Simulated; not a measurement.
**ZrS2: stress against strain**

ZrS2 (1T layered, P-3m1, 20.475 Å³/atom at rest, c along z) under a strain ε along a direction in the basal plane (axis x), the other axes held. PBEsol-D3(BJ) in a plane-wave DFT program (PAW, default set), 420 eV, 11×11×6 Γ-centred mesh, Fermi-Dirac smearing 0.05 eV; ions are relaxed within the symmetry of each cell. Stress is positive for a compressed cell.

Here s stands for strain and y for stress xx.

```csv
strain (%),stress xx (GPa)
-3.00,?
-1.50,2.26
-1.00,1.49
-0.50,0.73
0.00,0.00
0.50,-0.72
1.00,-1.41
1.50,-2.09
```

Taking a straight line for y over the 7 complete rows: Means: s 0, y 0.037. About the means, the sum of products is -10.150 and the sum of squares of s is 7.0000; the slope is their ratio. Least squares gives y = 0.037 - 1.4500·s. Residuals (row less fit): 0.048, 0.003, -0.032, -0.037, -0.032, 0.003, 0.048; standard error 0.040 (degrees of freedom: 5). The slope gives the elastic constant C11 = 145 ± 1.5 GPa.

**Question.** Estimate the missing y (s = -3.00); what did the run itself give?

**Answer.** y = 0.037 - 1.4500 × (-3.0) = 4.387 GPa. The calculation gives 4.71 GPa, 0.323 GPa above the prediction (4.8 % of the range of y in the table). The row lies outside the fitted rows, so this is an extrapolation. From the scatter of the fitted rows alone, a prediction at this place has a standard error of 0.063 GPa, so the miss is 5.1 times that.

One order more, fitted to all 13 runs of the series, follows each within 0.01, so the miss is the next term of a smooth law. This level leaves no gap over 0.05 eV at strain -3.00, where the mesh may be coarse. Rows are the converged runs of the series near zero and its far end; series whose fitted rows scatter by over a few per cent of the range, as at a crossing or softening among them, aren't shown in this form. Most that stay on the fit to the last digits aren't either.
